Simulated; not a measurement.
Base system: CdS in the wurtzite structure (space group P6_3mc, No. 186; a = 4.1962 Å, c = 6.8295 Å). Axes: x lies along a and z along c of the hexagonal cell.

Level of theory: plane-wave PAW DFT at the PBE level (unnamed code 420 eV), without spin-orbit coupling.

For the base:

Band gap: 1.11 eV
Electron mass: 0.12 mₑ along c, 0.13 mₑ across (at Γ)
Pressure: 0.00 GPa
Valence-band top at Γ: 0.00, 0.00, -0.04 eV

One thing is altered: a pure shear with ε_xz = ε_zx = -0.0353, atoms relaxed at fixed cell.

Question: What happens to the band gap, energy relative to the base, electron mass, pressure and valence-band top at Γ?

Answer: The band gap decreases by 0.106 eV, from 1.11 eV to 1.01 eV; the energy rises by 6.1 meV/atom; the electron mass changes from 0.12 mₑ along c, 0.13 mₑ across (at Γ) to 0.12 mₑ along z, 0.13 mₑ across (at Γ); the pressure (mean of the normal stresses, compression positive) stays essentially unchanged (0.00 GPa against -0.04 GPa); the valence-band top at Γ (three highest levels, from the VBM) changes from 0.00, 0.00, -0.04 eV to 0.00, -0.09, -0.23 eV.

The cells carry an imposed strain or load. Masses are band curvatures over ±0.01 Å⁻¹ around the edge. Whether these cells are dynamically stable was not tested.
